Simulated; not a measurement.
**Co_Mo (monolayer 1H MoS2 host)**

Level of theory: PBE, PAW (plane waves to 420 eV). A 4×4×1 supercell of 48 sites was used; the energies come from a 3×3×1 Γ-centred sampling of its zone. Site at the start: the Mo site. These values are not converged in cell size to better than tenths of an eV.  Spin–orbit coupling is left out, and no Hubbard U is applied to the open shells. Each state is the lowest found from its start.

Formation energies E_f are those of the neutral cell. Chemical conditions: S-rich (Δμ(Mo) = -2.70 eV, Δμ(Co) = -1.06 eV, bounded by Co3S4 (Fd-3m); only phases computed here count, gases as isolated molecules at 0 K). Reference phases: Co: hcp Co, ferromagnetic, Mo: bcc Mo.

```json
[
 {"charge": "0", "moment (μB)": "3.0", "point group": "Cs", "largest move off a lattice site (Å)": "0.27", "E_f, S-rich (eV)": "2.40", "above the lowest spin state (eV)": "0.00"},
 {"charge": "0", "moment (μB)": "3.0", "point group": "Cs", "largest move off a lattice site (Å)": "0.27", "E_f, S-rich (eV)": "2.40", "above the lowest spin state (eV)": "0.00"}
]
```

Point groups are those of the whole cell at tolerances of 0.03 and 0.1 Å ("near" where only the looser one holds); none is given for unsettled states.

Starting moments that weren't kept: charge 0 began with 1 μB and ended with 3.0.

All states together cost very roughly 8 core-hours.
